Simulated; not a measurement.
A zone-centre phonon calculation of BaMg2Sb2 (P-3m1, 5 atoms in the cell) with the program.

Computed with LDA (PW92), PAW files made with PBE (plane waves).

```yaml
crystal:
  lattice:
    - [4.79854, 0.00000, 0.00000]
    - [-2.39927, 4.15566, 0.00000]
    - [0.00000, 0.00000, 8.20590]
  atoms:
    - { symbol: Ba, position: [0.00000, 0.00000, 0.00000] }
    - { symbol: Mg, position: [0.66667, 0.33333, 0.37666] }
    - { symbol: Mg, position: [0.33333, 0.66667, 0.62334] }
    - { symbol: Sb, position: [0.66667, 0.33333, 0.73051] }
    - { symbol: Sb, position: [0.33333, 0.66667, 0.26949] }
```

Reference input (self-consistent single point, DFT, LDA (PW92), plane waves, PAW files made with PBE): kpoints.mp_grid.grid = 6 6 3; hamiltonian.xc = lda; hamiltonian.pseudopotentials = {kind: paw} (the program's default PAW files); scf.occupations.method = fixed. This run's input differs from it in these lines:

```diff
@@ -19,6 +19,6 @@
   occupations: { method: fixed }
-output:
-  forces: true
-  eigenvalues: true
-  stress: true
+phonons:
+  method: dfpt
+  dielectric: true
+  rigid_motions: translations
```

The program printed (abridged):

```
SCF iter   1: F=—  HF=-22260.011442 eV  |F-HF|=—  |Δ(HF+E_count)|=         —  Δρ=2.97e-2  dr2=6.21e0  ethr=3.10e-3  ⟨swp⟩=5.1  Hψ=4633  notcnv=0  defer=119
all-band conjugate gradients solve this SCF's bands
preconditioner: auto → Resta (q_TF=auto, 2.308 Å⁻¹)
SCF iter   2: F=—  HF=-22258.791445 eV  |F-HF|=—  |Δ(HF+E_count)|=    1.22e0  Δρ=1.35e-2  dr2=5.82e-1  ethr=3.10e-3  ⟨swp⟩=3.1  Hψ=2510  notcnv=0  defer=110
   [... lines left out ...]
SCF iter   8: F=—  HF=-22258.676992 eV  |F-HF|=—  |Δ(HF+E_count)|=   3.53e-5  Δρ=8.75e-6  dr2=2.11e-7  ethr=5.28e-9  ⟨swp⟩=2.0  Hψ=1903  notcnv=0  defer=118
SCF iter   9: F=—  HF=-22258.676992 eV  |F-HF|=—  |Δ(HF+E_count)|=   6.39e-8  Δρ=2.23e-6  dr2=1.25e-8  ethr=3.52e-10  ⟨swp⟩=2.0  Hψ=1901  notcnv=0  defer=118
SCF iter  10: F=—  HF=-22258.676992 eV  |F-HF|=—  |Δ(HF+E_count)|=   2.35e-9  Δρ=8.72e-7  dr2=1.61e-9  ethr=2.09e-11  ⟨swp⟩=2.0  Hψ=2195  notcnv=0  defer=118
SCF iter  11: F=-22258.676992 eV  HF=-22258.676992 eV  |F-HF|=3.64e-12  |Δ(HF+E_count)|=  7.64e-11  Δρ=1.96e-7  dr2=5.19e-11  ethr=1.00e-12  ⟨swp⟩=14.6  Hψ=9958  notcnv=0
SCF 1 converged in 11 iterations: F = -22258.676992 eV  dr2 = 5.19e-11
DFPT response loops at Γ: preconditioner auto → Resta (q_TF=auto, 2.308 Å⁻¹)  ε∞=8.5 (no band partly filled) …
── the response to a field inside a basis, on 10×10×6 k-points: an SCF that follows is theirs, and a resumed run solves both again ──
Crystal: 5 atoms, lattice volume = 163.635 Å³
Bands: 31, of which v1, the nominal top of the filled ones, is band 30 counted from 1 (29 counted from 0)
k-points: 165 of 600 (irreducible under 4 space group operations)
Initial density: handed on by an earlier stage of this run
Initial wavefunctions: pseudopotential atomic-orbital guess (no wavefunctions were taken with the density)
   [... lines left out ...]
WARN: field response: ε∞ stands inside a basis, on 10×10×6 points …
Free energy (F): -22258.676992 eV
Fermi energy:    6.535272 eV
   [... lines left out ...]
         65.36      2             0.0000
         72.20      1             1.3247
         79.92      1             0.6771
   [... 7 lines left out ...]
  optical modes at Γ + LO–TO along q̂ = [0.0000, 0.0000, 1.0000]:
      ω (cm⁻¹)  modes    IR ((D/Å)²/amu)
         65.36      2             0.0000
         72.20      2             2.6494
        113.46      1             0.0000
   [... 5 lines left out ...]
```

The run converged; its two self-consistent cycles (the second for the field response) took 15 iterations in all, 11 of them in the first.

Summary of the result:
| Quantity | Value |
|---|---|
| Free energy E − TS (on the zero of these files) | -22258.6770 eV |
| Top of the valence band (on the code's own zero) | 6.54 eV |
| Gap on the k-point mesh | 0.83 eV |
| Zone-centre frequencies (cm⁻¹; negative means imaginary) | 0, 0, 0, 65, 65, 72, 72, 93, 113, 195, 195, 200, 210, 210, 229 |
| ε∞, from the field response on 10×10×6 k-points, with an estimated mesh error of 0.05 (xx, yy, zz) | 10.6, 10.6, 10.7 |
| Born charges, from the same field response (mean of the diagonal, e) | Ba 2.76, Mg 1.81, Mg 1.81, Sb -3.19, Sb -3.19 |

The starting cell comes from a database of computed structures (which also holds hypothetical and non-ambient phases and stackings), without a prior relaxation at this level. Spin-orbit coupling is off. The frequencies listed for the zone centre hold no LO-TO term.

Cost on one core of a shared machine: roughly 4 min.

Keys are those of the program.
